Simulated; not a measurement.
Start of a relaxation of Ag2ZnSn(S,Se)4 alloy cell Ag2SnZnS3Se (kesterite start), prepared with a machine-learned potential:

```xyz
16
Lattice="5.9224 0.0000 -0.0001 0.0000 5.9233 0.0007 -0.0002 0.0013 11.1880" Properties=species:S:1:pos:R:3 pbc="T T T"
Ag     0.0512     0.0558     0.0739
Ag     2.9089     3.0146     5.5204
Ag    -0.0019     2.9618     2.7972
Ag     2.8577    -0.0016     8.3920
Zn     2.9650    -0.0009     2.7969
Zn     0.0958     2.9631     8.3896
Sn     0.0433    -0.0481     5.5197
Sn     2.9173     2.9178     0.0750
S      1.6084     4.4782     1.4597
Se     4.5498     1.5132     6.9933
S      1.5217     1.3469     4.1337
Se     4.4796     4.3407     9.7907
S      1.3726     4.4031     6.9991
S      4.3101     1.4395     1.4618
S      1.4475     1.5969     9.7831
S      4.4065     4.5681     4.1335
```

Level of theory: PBE (plane waves to 420 eV, PAW). Spin–orbit coupling is left out. Its k-point mesh 4×4×2, Fermi–Dirac width 0.01 eV.

Held fixed: nothing of the cell; free forces relaxed under 0.03 eV/Å.

Q: What does it relax into, and how much energy is released?

A: The energy falls by 0.036 eV, and the end has space group P1.

```xyz
16
Lattice="5.9069 0.0004 -0.0139 0.0004 5.9054 0.0145 -0.0262 0.0274 11.2040" Properties=species:S:1:pos:R:3 pbc="T T T"
Ag     0.0854     0.0799     0.1264
Ag     2.8648     2.9971     5.4694
Ag     0.0126     2.9135     2.8113
Ag     2.7597     0.0483     8.4015
Zn     2.9574    -0.0327     2.7932
Zn     0.0738     2.9992     8.4089
Sn    -0.0158    -0.0323     5.5502
Sn     2.9657     2.9476     0.0536
S      1.6201     4.4279     1.4895
Se     4.5092     1.5436     7.0258
S      1.5020     1.2816     4.1258
Se     4.4683     4.4146     9.7747
S      1.3500     4.3996     6.9913
S      4.2729     1.4315     1.4773
S      1.4214     1.6697     9.8210
S      4.4127     4.5371     4.1120
```
